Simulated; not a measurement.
Base system: ZnGeP₂ in the chalcopyrite structure (space group I-42d, No. 122; a = 5.4243 Å, c = 10.7097 Å). Axes: x, y, z lie along a, b, c of the conventional cell.

Method: PBEsol/PAW, no spin-orbit coupling.

Strains are applied to the cell and any free atomic positions relax.

One change was made to it. Results:

The energy goes up by 7.4 meV/atom; the pressure (mean of the normal stresses, compression positive) goes from zero to 2.70 GPa; the shortest interatomic distance decreases by 0.022 Å, from 2.334 Å to 2.312 Å; the band gap falls by 0.22 eV (1.07 eV → 0.85 eV).

**Question.** Which change produced these results?
A. uniaxial strain ε_xx = −2.25 %
B. uniaxial strain ε_xx = −1.50 %
C. uniaxial strain ε_xx = −0.75 %
D. uniaxial strain ε_xx = −3.00 %

**Answer.** D, uniaxial strain ε_xx = −3.00 %. For comparison, the band gap in the other runs: uniaxial strain ε_xx = −0.75 % gives 1.04 eV; uniaxial strain ε_xx = −2.25 % gives 0.93 eV; uniaxial strain ε_xx = −1.50 % gives 1.00 eV.

Semilocal Kohn–Sham gaps tend to fall short of experiment. No phonon test of stability was made.
